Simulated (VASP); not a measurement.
# PbF2: stress against strain

PbF2 (fluorite, Fm-3m, 17.947 Å³/atom and stress up to 0.02 GPa in the relaxed cell, cube axes along x, y and z) under an equal strain ε along x and y, with z held. PBE in VASP (plane waves, PAW), 600 eV, 10×10×10 Γ-centred mesh, Gaussian smearing 0.05 eV; ions are relaxed, or left where forces stay under 0.02 eV/Å, within the symmetry of each cell. Stress is positive for a compressed cell.

Here s stands for strain and y for stress xx.

| strain (%) | stress xx (GPa) |
|---|---|
| -3.00 | ? |
| -1.50 | 2.43 |
| -1.00 | 1.58 |
| -0.50 | 0.76 |
| 0.00 | -0.02 |
| 0.50 | -0.77 |
| 1.00 | -1.48 |
| 1.50 | -2.17 |

Task: Using a straight line, estimate the missing y at s = -3.00 from the other rows, showing the fit.

Result: Means: s 0, y 0.047. About the means, the sum of products is -10.725 and the sum of squares of s is 7.0000; the slope is their ratio. Least squares gives y = 0.047 - 1.5321·s. Residuals (row less fit): 0.085, 0.001, -0.053, -0.067, -0.051, 0.005, 0.081; standard error 0.069 (degrees of freedom: 5). The slope gives the elastic constants C11 + C12 = 153 ± 3 GPa (± standard error of the fit, which holds the terms cut off). At the withheld row, y = 0.047 - 1.5321 × (-3.0) = 4.643 GPa. The calculation gives 5.23 GPa, 0.587 GPa above the prediction (7.9 % of the range of y in the table). The row lies outside the fitted rows, so this is an extrapolation. From the scatter of the fitted rows alone, a prediction at this place has a standard error of 0.107 GPa, so the miss is 5.5 times that.

A polynomial of degree 2 through the 12 other runs of the series gives 5.20 there, so most of the miss is curvature that the fit leaves out. Spin-orbit coupling is left out, which can shift these values for the heavy elements here. PbF2 is here the β form. Rows are the converged runs of the series near zero and its far end, less any whose ions stayed unrelaxed beside relaxed ones; series whose fitted rows scatter by over a few per cent of the range, as at a crossing or softening among them, aren't shown in this form. Most that stay on the fit to the last digits aren't either.
